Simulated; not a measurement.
**Bulk modulus B0 of CsCl-type AuZn (cubic form, which distorts at low temperature): levels of theory against measurement**

Reference value: 131 GPa (measured, temperature not stated, no zero-point or thermal correction; as tabulated in Nepal et al. (2020), arXiv:2007.11150).

What do LDA, PBE, r²SCAN, r²SCAN+SOC, r²SCAN-D4, HSE06, Hartree–Fock give, and how far is each from the reference?


```
level (code)           value (GPa)  cell (Å³/atom)  difference (%)
---------------------  -----------  --------------  --------------
LDA                   159           14.83             +21
PBE                   117           16.18           -10.7
r²SCAN                135           15.61            +3.1
r²SCAN+SOC            139           15.52            +6.1
r²SCAN-D4             142           15.42            +8.4
HSE06                 123           15.93            -6.1
Hartree–Fock         80.6           17.95             -38
```

The reference's temperature isn't stated, so close values are not ranked against it. Off by more than 20 %, or 28 % on the side where a correction would as a rule narrow the miss (bounds picked here): Hartree–Fock (-38 %).

The reference isn't brought to a static lattice, while the calculations are for one, so the differences are not the levels' errors alone. A static lattice is as a rule stiffer than a warm one, by over a tenth in soft solids.  Density-functional levels without +SOC have no spin–orbit coupling. LDA, PBE, r²SCAN, r²SCAN+SOC, r²SCAN-D4, HSE06, Hartree–Fock: symmetry holds this phase in the static calculation, where it need not be a minimum. Hartree–Fock: the cell is over a tenth larger than the published one, in the same CsCl structure, as the level leaves out the correlation that helps to bind such metals. Each level is taken at its own relaxed cell. Cutoffs and k meshes differ between the levels. The program's density-functional and Hartree–Fock values are scalar-relativistic unless marked +SOC, with PAW data made under PBE.

Differences are worked out from the printed values.

The program is a first-principles code.
